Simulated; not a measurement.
AlN (P6_3mc), r2SCAN, rigid bands. Condition of this run: functional r2SCAN on the same cell. Band gap 4.81 eV, N_c = 4.29e18 cm⁻³ and N_v = 5.95e19 cm⁻³ at 300 K, conductivity masses along z (a = (3.11, 0.00, 0.00) Å; b = (-1.56, 2.70, 0.00) Å; c = (0.00, 0.00, 4.98) Å) of 0.305 mₑ (electrons) and 0.409 mₑ (holes). Take k_BT = 0.02585 eV.

Question: A film of it is 3 nm thick, with its normal along the direction named. Estimate the confinement energies in an infinite well.

Answer: ħ²π²/(2m t²) = 0.376 eV·nm²/(m/mₑ × t²) gives 137 meV for electrons and 102 meV for holes, so the gap would widen to about 5.05 eV. Finite barriers and nonparabolic bands lower this, and with several valleys or bands the heaviest mass along the normal sets the lowest level, not this average.

Question: Find the intrinsic carrier density and the intrinsic Fermi level.

Answer: n_i = √(N_c N_v) exp(−E_g/2k_BT) = 6.3e-22 cm⁻³. The level lies (k_BT/2) ln(N_v/N_c) = 34 meV from mid-gap (positive towards the conduction band). Each 0.1 eV added to the gap lowers n_i by a factor of 6.9.

Question: What thermal injection velocity √(2k_BT/πm) limits a ballistic channel along the direction named?

Answer: 9.74e6 cm/s for electrons and 8.41e6 cm/s for holes, a ratio of √(m_h/m_e) = 1.16, for dilute carriers.

Rigid bands with the computed gap; masses take one relaxation time for all states. Spin-orbit coupling is left out; where it splits the top of the valence band, N_v and the p-type Seebeck coefficient come out somewhat high without it. Geometry: cell and atoms relaxed with PBEsol.
